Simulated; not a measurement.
## Defect calculation: O on the S site (O_S) in monolayer 1H WS2

Method: PBE, PAW (plane waves to 420 eV). Details: 48-site cell; 3×3×1 Γ-centred k-points; start: the S site; no spin–orbit coupling.

Neighbours after relaxation, in Å: of the O atom: W 2.08, W 2.08, W 2.08, S 2.75.

```csv
charge,moment (μB),point group,largest move off a lattice site (Å)
0,not spin-polarised,C3v,0.55
```

Point groups are those of the whole cell at tolerances of 0.03 and 0.1 Å ("near" where only the looser one holds); none is given for unsettled states.

All states together cost roughly 40 core-minutes.
